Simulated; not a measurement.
```xyz
16
Lattice="8.5795 0.0000 0.0000 0.0000 7.4253 0.0000 0.0000 0.0000 6.9905" Properties=species:S:1:pos:R:3 pbc="T T T"
Cd     0.0000     2.4110    -0.0568
Cd     4.2898     2.4110    -0.0568
Cd     2.1449     6.2511     0.0591
Cd     6.4346     6.2511     0.0591
Cd     2.1449     1.1742     3.5543
Cd     6.4346     1.1742     3.5543
Cd     4.2898     5.0143     3.4384
Cd     0.0000     5.0143     3.4384
Se     0.0000     2.4613     2.6228
Se     4.2898     2.4613     2.6228
S      2.1449     6.2009     2.6318
S      6.4346     6.2009     2.6318
S      2.1449     1.2243     6.1270
S      6.4346     1.2243     6.1270
Se     4.2898     4.9639     6.1180
Se     0.0000     4.9639     6.1180
```

The mixing enthalpy is taken against the end members in the wurtzite type, relaxed in the same cell and mesh.

These are PBE (plane waves to 420 eV, PAW) values and carry that method's errors. Spin–orbit coupling is left out; PBE gaps are too small against experiment. Its k-point mesh 3×4×4, Fermi–Dirac width 0.01 eV.

Q: Give the composition and order of this alloy cell, and its volume, bond lengths, mixing enthalpy and gap.

A: A 16-atom cell of Cd(S,Se) started in the wurtzite structure, site fractions S 0.500, Se 0.500, short-range order -0.33 in the first shell of the mixed sites (0 is random, a negative value favours unlike neighbours), space group Pmc2_1 at the end, an ordered arrangement that its symmetry holds.
The volume per atom is 27.83 Å³ and the Cd–S bonds is 2.576 Å on average, from 2.570 to 2.581 (16). The Cd–Se bonds is 2.675 Å on average, from 2.669 to 2.680 (16). The mixing enthalpy per site of the mixed sublattice is 8 meV, the departure of the mean lattice parameter from Vegard's line is under 0.15 %, inside the noise of the relaxations and the PBE gap over the mesh and listed points off it is 0.77 eV. The gap bowing from this cell (PBE) is 0.2 eV.
